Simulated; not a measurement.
System: LaOF (P4/nmm, No. 129, 6 atoms in the cell; start mp-7100). Method: PBEsol (PAW).

Numerical settings: plane-wave cutoff 520 eV, 8×8×6 k mesh (along the axes of the cell as run), Fermi–Dirac smearing 0.01 eV, scalar-relativistic PAW data made under PBE.

Cell (relaxed with PBEsol):

LaFO is modelled in the tetragonal space group P4/nmm, origin choice 1 (No. 129), Pearson symbol tP6. Cell: a = b = 4.040 Å, c = 5.778 Å, α = β = γ = 90.00°. La on 2c is surrounded by 4 O at 2.375 Å and 4 F at 2.602 Å (cubic). O on 2b is surrounded by 4 La at 2.375 Å (tetrahedral). F on 2a is surrounded by 4 La at 2.602 Å (tetrahedral). (Neighbours: up to the widest gap in distance over summed covalent radii, below 1.35, at either atom; cation-cation and far metal-metal contacts left out.)

Q: Predict the band gap, smallest direct gap on the k points sampled and direct gap at Γ.

A: 
band gap: 4.61 eV
smallest direct gap on the k points sampled: 4.71 eV
direct gap at Γ: 5.30 eV

Spin–orbit coupling is not included.

The computed numbers hold no vibrational or temperature effects.

Computing time: roughly 40 core-seconds.

A start named mp-… is a Materials Project structure, which need not be a measured phase.

The program is a code for electronic structure.
